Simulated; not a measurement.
Start of a relaxation of fcc Cu (1 1 1) on zinc-blende CuI (1 1 1) (film strained to the substrate, started from cuts of the bulks and a machine-learned relaxation; slabs Cu4I4 and Cu15, which can lie off the formulas), prepared with a machine-learned potential:

```
CELL_PARAMETERS angstrom
      4.29921     0.00000     0.00182
     -2.14960     3.72322     0.00233
     -0.70477     1.26533    26.02923
ATOMIC_POSITIONS crystal
  Cu 0.67182 0.28313 0.15029
  Cu 0.00144 0.90519 0.28446
  Cu 0.33934 0.52498 0.41912
  Cu 0.70599 0.14121 0.54865
  I  0.74691 0.34718 0.04886
  I  0.00663 0.93829 0.18369
  I  0.33662 0.55975 0.31916
  I  0.67539 0.18003 0.45312
  Cu 0.82638 0.87466 0.62625
  Cu 0.48833 0.21142 0.62820
  Cu 0.16426 0.55224 0.61555
  Cu 0.82949 0.18583 0.70620
  Cu 0.48867 0.51632 0.70657
  Cu 0.15791 0.84428 0.70625
  Cu 0.82574 0.48672 0.78893
  Cu 0.49243 0.82075 0.78889
  Cu 0.15817 0.15299 0.78883
  Cu 0.82299 0.79000 0.87132
  Cu 0.48866 0.12481 0.87146
  Cu 0.15757 0.45909 0.87134
  Cu 0.81743 0.09275 0.95203
  Cu 0.48389 0.42522 0.95433
  Cu 0.14858 0.75651 0.95433
```

Computed with PBE (plane waves to 420 eV, PAW). No spin–orbit coupling; the runs are not spin-polarised. Its k-point mesh 8×8×1, Fermi–Dirac width 0.05 eV.

Held fixed: cell quantities a, b, gamma; free forces relaxed under 0.04 eV/Å.

Question: What does it relax into, and how much energy is released?

Answer: The energy falls by 0.061 eV, and the end has space group P1.

```
CELL_PARAMETERS angstrom
      4.29905    -0.00029     0.03704
     -2.14977     3.72293     0.03882
     -0.49156     1.64347    25.99383
ATOMIC_POSITIONS crystal
  Cu 0.74964 0.31553 0.14815
  Cu 0.05489 0.90874 0.28170
  Cu 0.35770 0.50084 0.41711
  Cu 0.65674 0.08746 0.54949
  I  0.76314 0.35827 0.04675
  I  0.07616 0.96373 0.18087
  I  0.38082 0.55619 0.31612
  I  0.68374 0.14813 0.45107
  Cu 0.84218 0.91114 0.62751
  Cu 0.50551 0.24660 0.62747
  Cu 0.17512 0.58361 0.61609
  Cu 0.82682 0.20384 0.70803
  Cu 0.48748 0.53243 0.70784
  Cu 0.15520 0.86333 0.70777
  Cu 0.80671 0.48748 0.79099
  Cu 0.47390 0.82201 0.78976
  Cu 0.14010 0.15469 0.79028
  Cu 0.79061 0.77823 0.87270
  Cu 0.45682 0.10879 0.87282
  Cu 0.12564 0.44407 0.87268
  Cu 0.77516 0.06459 0.95422
  Cu 0.44077 0.39942 0.95422
  Cu 0.10978 0.73420 0.95423
```
